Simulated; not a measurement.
A structure of HfS2 on ZrS2 (ZrS2 octahedral (1T); HfS2 octahedral (1T); with S of the lower layer towards S of the upper; layers strained to one cell) off equilibrium:

```
CELL_PARAMETERS angstrom
      3.64892     0.00000     0.00000
     -1.82446     3.16006     0.00000
      0.00000     0.00000    26.90000
ATOMIC_POSITIONS crystal
  S  0.66667 0.33333 0.33457
  Zr 0.00000 0.00000 0.38848
  S  0.33333 0.66667 0.44238
  S  0.00000 0.00000 0.55762
  Hf 0.33333 0.66667 0.61152
  S  0.66667 0.33333 0.66543
```

All values below come from PBE (plane waves to 420 eV, PAW). Spin–orbit coupling is left out. Its k-point mesh 9×9×1, Fermi–Dirac width 0.01 eV. A dipole correction is on.

### Question
What forces act on the atoms (eV/Å, in the order given)?

### Answer
```csv
atom,Fx,Fy,Fz
S1,0.000,0.000,-0.171
Zr2,0.000,0.000,-0.031
S3,0.000,0.000,0.066
S4,0.000,0.000,0.134
Hf5,0.000,0.000,0.029
S6,0.000,0.000,-0.029
```
